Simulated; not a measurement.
The parent structure is LiNbO3 in its high-temperature paraelectric phase (space group R-3c, No. 167; a = 5.185 Å, c = 13.689 Å (hexagonal axes)). Axes: x lies along a and z along c of the hexagonal cell.

Calculations: unnamed code, r2SCAN, PAW, cutoff 500 eV, no spin-orbit coupling.

Before the change:

* **Volume per atom**: 10.62 Å³
* **Band gap**: 2.97 eV
* **Smallest direct gap**: 3.09 eV

Modification: biaxial strain +1.32 %, plane normal [001], relaxed out of plane (Cartesian); in-plane vectors clamped, the third vector and the atoms free.

Question: What happens to the volume per atom, band gap and smallest direct gap?

Answer: The volume per atom increases by 0.18 Å³, from 10.62 Å³ to 10.80 Å³; the band gap decreases by 0.04 eV, from 2.97 eV to 2.93 eV; the smallest direct gap drops by 0.05 eV, from 3.09 eV to 3.04 eV.

Both cells kept the non-polar R-3c symmetry. The ground state of LiNbO3 is the ferroelectric R3c phase, towards which the unstrained R-3c structure is unstable at low temperature, so these values are not those of the ferroelectric crystal.
